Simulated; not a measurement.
Take AlRu in the CsCl type structure (space group Pm-3m, No. 221; relaxed with 0.1 eV smearing) as the base.

```xyz
2
Lattice="3.0048 0.0000 0.0000 0.0000 3.0048 0.0000 0.0000 0.0000 3.0048" Properties=species:S:1:pos:R:3 pbc="T T T"
Al     1.5024     1.5024     1.5024
Ru     0.0000     0.0000     0.0000
```

Cartesian axes are those of the cell as printed.

Method: PBE, no spin-orbit coupling.

Strains are applied to the cell and any free atomic positions relax; under biaxial strain the out-of-plane vector relaxes too.

One change was made to it. Results:

The energy goes up by 9.4 meV/atom; the shortest interatomic distance decreases by 0.0257 Å, from 2.602 Å to 2.577 Å.

Question: Name the change that was made.
(A) biaxial strain +0.83 %, plane normal [111], relaxed out of plane
(B) biaxial strain −0.42 %, plane normal [111], relaxed out of plane
(C) biaxial strain +1.67 %, plane normal [111], relaxed out of plane
(D) biaxial strain −0.83 %, plane normal [111], relaxed out of plane
(E) biaxial strain −2.08 %, plane normal [111], relaxed out of plane

Answer: C, biaxial strain +1.67 %, plane normal [111], relaxed out of plane. For comparison, the energy relative to the base in the other runs: biaxial strain −0.42 %, plane normal [111], relaxed out of plane gives +0.6 meV/atom; biaxial strain +0.83 %, plane normal [111], relaxed out of plane gives +2.4 meV/atom; biaxial strain −0.83 %, plane normal [111], relaxed out of plane gives +2.4 meV/atom; biaxial strain −2.08 %, plane normal [111], relaxed out of plane gives +16 meV/atom.

Stability against distortions was not tested. The final runs are not spin-polarised.
